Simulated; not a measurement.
Start of a relaxation of Ga(As,Sb) alloy cell Ga27As19Sb8 (zinc blende start), prepared with a machine-learned potential:

```
CELL_PARAMETERS angstrom
      0.00006     8.83480     8.83437
      8.83531    -0.00046     8.83490
      8.83490     8.83491    -0.00005
ATOMIC_POSITIONS crystal
  Ga 0.00908 0.99045 0.99345
  Ga 0.99817 0.99441 0.34297
  Ga 0.00979 0.99245 0.66580
  Ga 0.99601 0.34338 0.99689
  Ga 0.99751 0.32989 0.32996
  Ga 0.99718 0.32932 0.67672
  Ga 0.99946 0.66956 0.99769
  Ga 0.99701 0.67717 0.32888
  Ga 0.99705 0.67046 0.66813
  Ga 0.33947 0.98961 0.99460
  Ga 0.32566 0.99108 0.34205
  Ga 0.33096 0.99284 0.67734
  Ga 0.32381 0.34303 0.00620
  Ga 0.33559 0.33831 0.32327
  Ga 0.32454 0.32730 0.67410
  Ga 0.33158 0.67079 0.99882
  Ga 0.32893 0.67821 0.32840
  Ga 0.32845 0.67775 0.66562
  Ga 0.67284 0.98565 0.00361
  Ga 0.67456 0.99012 0.34176
  Ga 0.66629 0.99112 0.66552
  Ga 0.66506 0.34477 0.99677
  Ga 0.67707 0.33013 0.32854
  Ga 0.67431 0.34101 0.65882
  Ga 0.66732 0.66911 0.99721
  Ga 0.66734 0.66965 0.33137
  Ga 0.66447 0.67017 0.66786
  Sb 0.08098 0.08499 0.08558
  As 0.07898 0.08380 0.41940
  As 0.08553 0.08374 0.74632
  As 0.07557 0.42384 0.08382
  Sb 0.07694 0.41957 0.41805
  As 0.07604 0.42290 0.75081
  As 0.08751 0.74309 0.08147
  As 0.08072 0.75005 0.42137
  As 0.08319 0.74779 0.75044
  Sb 0.41390 0.08319 0.08418
  Sb 0.41607 0.07901 0.42217
  As 0.41947 0.07922 0.74748
  As 0.41855 0.42537 0.07587
  Sb 0.41955 0.42026 0.41516
  Sb 0.41480 0.42145 0.74847
  As 0.42178 0.74301 0.08112
  As 0.41950 0.74563 0.41781
  As 0.41892 0.74778 0.75245
  Sb 0.75143 0.08591 0.08323
  As 0.75121 0.08354 0.41950
  Sb 0.75426 0.08118 0.74470
  As 0.74925 0.42335 0.08083
  As 0.75122 0.42251 0.40945
  As 0.75018 0.42370 0.74942
  As 0.75347 0.73890 0.08662
  As 0.75012 0.74325 0.42168
  As 0.75132 0.74523 0.75026
```

These are PBE (plane waves to 420 eV, PAW) values and carry that method's errors. Scalar-relativistic, without spin–orbit coupling. Its k-point mesh 2×2×2 shifted by 0.5, 0.5, 0.5, Fermi–Dirac width 0.01 eV.

Held fixed: nothing of the cell; free forces relaxed under 0.03 eV/Å.

Question: What does it relax into, and how much energy is released?

Answer: The energy falls by 0.284 eV, and the end has space group P1.

```
CELL_PARAMETERS angstrom
     -0.01961     8.81964     8.81938
      8.82297    -0.02362     8.82339
      8.81822     8.81889    -0.01886
ATOMIC_POSITIONS crystal
  Ga 0.00829 0.99141 0.99161
  Ga 0.99612 0.99505 0.34569
  Ga 0.01049 0.99583 0.66362
  Ga 0.99623 0.34426 0.99597
  Ga 0.99657 0.32990 0.32963
  Ga 0.99673 0.32919 0.67854
  Ga 0.00037 0.66673 0.00022
  Ga 0.99644 0.67770 0.32963
  Ga 0.99964 0.66767 0.66615
  Ga 0.34117 0.99147 0.99195
  Ga 0.32448 0.99173 0.34111
  Ga 0.32945 0.99608 0.67727
  Ga 0.32495 0.34215 0.00693
  Ga 0.33866 0.33762 0.31908
  Ga 0.32438 0.32408 0.67564
  Ga 0.33279 0.66818 0.99890
  Ga 0.32903 0.67817 0.32991
  Ga 0.32864 0.67785 0.66307
  Ga 0.67012 0.98686 0.00602
  Ga 0.67538 0.99146 0.34118
  Ga 0.66299 0.99600 0.66330
  Ga 0.66348 0.34507 0.99507
  Ga 0.67707 0.32948 0.33030
  Ga 0.67518 0.34101 0.65876
  Ga 0.66611 0.66640 0.00031
  Ga 0.66716 0.66727 0.33245
  Ga 0.66702 0.66752 0.66657
  Sb 0.08320 0.08290 0.08386
  As 0.08074 0.08154 0.41921
  As 0.08554 0.08119 0.74987
  As 0.07930 0.42043 0.08354
  Sb 0.08104 0.41808 0.41684
  As 0.07917 0.41909 0.75227
  As 0.08528 0.74838 0.08170
  As 0.08153 0.75195 0.41856
  As 0.08334 0.75049 0.75014
  Sb 0.41391 0.08235 0.08512
  Sb 0.41721 0.08001 0.41896
  As 0.41678 0.07865 0.74996
  As 0.41718 0.42388 0.07744
  Sb 0.41762 0.41827 0.41600
  Sb 0.41533 0.42003 0.74906
  As 0.41821 0.74824 0.08188
  As 0.41641 0.75008 0.41700
  As 0.41651 0.75058 0.75102
  Sb 0.75236 0.08373 0.08343
  As 0.75203 0.08127 0.41918
  Sb 0.75272 0.08172 0.74807
  As 0.75008 0.42026 0.08187
  As 0.75234 0.41853 0.41287
  As 0.75066 0.42125 0.74929
  As 0.75229 0.74402 0.08503
  As 0.75061 0.74816 0.41862
  As 0.74966 0.74878 0.75034
```
